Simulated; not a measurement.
**Ru on the 1x1 (111) surface of fcc Pt, one in a 2x2 cell, started at the site 'hollow Pt-Pt-Pt over Pt at depth 2.3 Å'**

Level of theory: PBE (plane waves to 420 eV, PAW).

Set-up: 17 atoms, 6.9 Å thick at the start under the adsorbate (thin: gaps and levels are the slab's own); mesh 6x6x1; 0.1 eV smearing; dipole correction on; 8 atoms held, the rest relaxed; symmetry of the start imposed; spin-polarised, no spin-orbit, no U, no dispersion correction. At the end it is bonded to 3 Pt. In PBE it is, or lies within 0.03 eV of, the lowest of the starts that converged.

The adsorption energy against an atom of hcp Ru is 2.54 eV, the work function of the top face is 3.63 eV and the change of the work function is -2.04 eV. The change of the step from the bottom to the top vacuum level, against the clean slab comes out as -2.04 eV. The height of the binding atom over the mean of the host atoms within 0.3 Å of the top one is 1.867 Å, the magnetic moment of the cell is 4.17 μB and the nearest host atoms of the binding atom is Pt at 2.50 Å, Pt at 2.50 Å, Pt at 2.50 Å. The largest move of a host atom is 0.07 Å and the cost is very roughly 16 core-minutes.

A negative adsorption energy means that the adsorbate is more stable on the surface than in its reference.
